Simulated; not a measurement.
Start from Ir in the fcc (Cu type) structure (space group Fm-3m, No. 225; a = 3.8118 Å; relaxed with 0.1 eV smearing). Axes: x, y, z lie along the cube axes.

All numbers come from LDA/PAW, spin-orbit coupling left out.

Base values:

| Item | Value |
|---|---|
| Pressure | 0.0 GPa |
| Shortest interatomic distance | 2.695 Å |

It is then changed as follows: uniaxial strain ε_zz = +1.50 %, all other strain components held at zero, atoms relaxed at fixed cell.

Question: Estimate the effect on the pressure.

Answer: The pressure (mean of the normal stresses, compression positive) goes from zero to -5.7 GPa.

Question: What does the calculation give for the energy relative to the base after the change?

Answer: The energy rises by 6.3 meV/atom.

Stability against distortions was not tested. The final runs are not spin-polarised.
